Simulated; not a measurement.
Stackings of close-packed AlN layers, whether or not another structure of AlN lies lower:

A. AlN, stacking ACBABCBACABACBC
B. AlN, stacking ACBCBCBABABACAC
C. AlN, stacking ACBABAC

These are PBE (plane waves to 420 eV, PAW) values and carry that method's errors. Spin–orbit coupling is left out; PBE gaps are too small against experiment.

Q: Order them by energy over the cubic form, lowest first.

A: B (-16.7 meV/atom), C (-11.6 meV/atom), A (-8.1 meV/atom)
